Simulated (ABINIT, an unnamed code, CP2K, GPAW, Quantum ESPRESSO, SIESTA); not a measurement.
# Code comparison for Os (P-1, 2 atoms in the cell)

Self-consistent single point.

```
Os
1.0
    2.74613     0.00000     0.00000
   -1.37306     2.37822     0.00000
    0.00000     0.00000     4.32631
Os
2
Cartesian
 -0.00618   1.57031   1.09632
  1.37924   0.80791   3.22999
```

Shared settings, as the unnamed code writes them: kpoints.mp_grid.grid = 9 9 5; scf.occupations.method = fermi_dirac; scf.occupations.width = 0.1 eV. Potentials and cutoffs stand in the table.

```tsv
code	model	pressure (GPa)	largest force (eV/Å)	cutoff
ABINIT	LDA (PW92), PAW (JTH v2.0 LDA PAW)	-12.82	0.565	40 Ry
Quantum ESPRESSO	LDA (PZ), GBRV 1.5 ultrasoft (LDA) pseudopotentials	-12.74	0.574	40 Ry
unnamed code	LDA (PW92), PAW files made with PBE	-12.77	0.571	420 eV
SIESTA	LDA PW92, numerical atomic orbitals TZP, PseudoDojo LDA standard norm-conserving potentials (rewritten from UPF to PSML)	-15.90	0.672	grid 350 Ry
CP2K	LDA (Pade form), GPW, DZVP-MOLOPT-SR-GTH basis, GTH-PADE potentials (GTH_POTENTIALS)	-31.71	0.616	grid 500 Ry
GPAW	LDA (Perdew-Wang 92), GPAW PAW datasets LDA (gpaw-data 1.0.1)	-16.46	0.537	600 eV
```

On the unnamed code's run: spin-orbit coupling is off. Spin polarisation is off.

The spread over the programs that give each value: pressure within 18.97 GPa; largest force within 0.135 eV/Å.

SIESTA and CP2K use small atom-centred bases, whose incompleteness enters pressures, forces and empty levels differently from a plane-wave cutoff. The unnamed code's pressure is given at a fixed set of plane waves, as the other plane-wave codes print theirs; with its correction for the finite basis it is -12.68 GPa. The same LDA comes in different parametrisations, which differ slightly. In the pressure, SIESTA (by 3.10), CP2K (by 18.92) and GPAW (by 3.66) lie more than 1 GPa from the median of the plane-wave programs. In the force vectors, SIESTA (by 0.116) lies more than 0.08 eV/Å from the median of the plane-wave programs.

The starting cell comes from a database of computed structures (which also holds hypothetical and non-ambient phases and stackings), without a prior relaxation at this level. Its atoms were displaced at random from the sites of space group no. 194.

Left out of this page: Elk (not drawn, or without a comparable value).

Keys are those of the unnamed code.
